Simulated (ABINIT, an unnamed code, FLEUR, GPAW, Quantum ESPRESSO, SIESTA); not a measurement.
# RbRuF₆ (R-3m, 8 atoms in the cell) computed with different codes at matched settings

Self-consistent single point.

```
CELL_PARAMETERS angstrom
      3.78830     2.18717     2.48184
     -3.78830     2.18717     2.48184
      0.00000    -4.37435     2.48184
ATOMIC_POSITIONS crystal
  Rb 0.50000 0.50000 0.50000
  Ru 0.00000 0.00000 0.00000
  F  0.25993 0.25993 0.91880
  F  0.74008 0.74008 0.08120
  F  0.91880 0.25993 0.25993
  F  0.08120 0.74008 0.74008
  F  0.25993 0.91880 0.25993
  F  0.74008 0.08120 0.74008
```
Moments meant for the start (each program seeds them in its own way; μB, in the order of the atoms Rb Ru F F F F F F): 0.0 2.0 0.0 0.0 0.0 0.0 0.0 0.0.

All programs got the same cell, k-point mesh and kind of occupations, and the same starting moments (in the unnamed code's words: kpoints.mp_grid.grid = 3 3 3; magnetization.spin_polarized = true; scf.occupations.method = fermi_dirac; scf.occupations.width = 0.05 eV); potentials, basis and cutoffs are each program's usual ones.

| code | model | pressure (GPa) | largest force (eV/Å) | gap on the mesh (eV) | size of the net moment (μB/atom) | k-points | cutoff |
|---|---|---|---|---|---|---|---|
| FLEUR | LDA (Perdew-Zunger), all-electron FLAPW (FLEUR), scalar-relativistic valence | – | 0.051 | 0.951 | 0.38 | 6 | Kmax 4.8 1/bohr |
| Quantum ESPRESSO | LDA (PZ), GBRV 1.5 ultrasoft (LDA) pseudopotentials | -0.11 | 0.356 | 0.997 | 0.38 | 6 | 40 Ry |
| SIESTA | LDA PW92, numerical atomic orbitals DZP, PseudoDojo LDA standard norm-conserving potentials (rewritten from UPF to PSML) | -0.06 | 0.795 | 0.946 | 0.37 | 14 | grid 350 Ry |
| unnamed code | LDA (PW92), PAW files made with PBE | -0.63 | 0.265 | – | 0.37 | 6 | 420 eV |
| GPAW | LDA (Perdew-Wang 92), GPAW PAW datasets LDA (gpaw-data 1.0.1) | – | 0.120 | 1.006 | 0.37 | 6 | 950 eV |
| ABINIT | LDA (PW92), PAW (JTH v2.0 LDA PAW) | -1.04 | 0.115 | 1.007 | 0.37 | 6 | 24 Ha |

A dash marks a value that a program does not give, or that is left out as unsure.

No gap is tabulated for the unnamed code: it is not read from that output, or partly filled or unconverged empty levels leave it unsure.

Gaps are read on the mesh. A denser mesh or the band path can give a smaller gap, and no denser mesh was run to test this.

The spread over the programs that give each value: pressure within 0.98 GPa; largest force within 0.744 eV/Å; gap on the mesh within 0.061 eV; the net moment is the same 3 μB per cell in all, and 0.37 against 0.38 μB/atom is only rounding.

The starting cell comes from a database of computed structures (which also holds hypothetical and non-ambient phases and stackings), without a prior relaxation at this level. Its lattice was rescaled by a random factor within 2.5 % of one. On the unnamed code's run: With one magnetic atom in the cell only a parallel order is possible.

Task: Why do the programs differ, and what cannot be compared?

Result: Differences of this kind can come from the potentials, where these differ, and from what each basis and cutoff leave unconverged. The valence holds different numbers of electrons (FLEUR 65, Quantum ESPRESSO 67, SIESTA 67, the unnamed code 67, GPAW 67, ABINIT 67). The zero of total energies and Fermi levels follows the potentials and each program's conventions, so they are not compared here. SIESTA uses small atom-centred bases, whose incompleteness enters pressures, forces and empty levels differently from a plane-wave cutoff. FLEUR treats all electrons, but the usual bases taken here (sphere radii, linearisation, local orbitals, empty states) were not tested for convergence, so the values are no reference for the others. The unnamed code's pressure is given at a fixed set of plane waves, as the other plane-wave codes print theirs; with its correction for the finite basis it is -0.05 GPa (the shift of 0.58 GPa shows how far the cutoff is from converged). The pressure of GPAW is left out: its cutoff lies under the one at which its stress was checked. The same LDA comes in different parametrisations, which differ slightly. Site moments depend on each program's spheres or projections; the total moment of the cell does not. The programs reduce the same mesh by symmetry to different extents, which changes the work and not the result. In the force vectors, FLEUR (by 0.205), Quantum ESPRESSO (by 0.166), SIESTA (by 0.605) and GPAW (by 0.310) lie more than 0.08 eV/Å from the median of the plane-wave programs.

The shared mesh stands for a supercell whose shortest vector is 15 Å. Convergence in it was not tested, but as all programs use the same mesh, it is not what sets them apart.

Keys are those of the unnamed code.
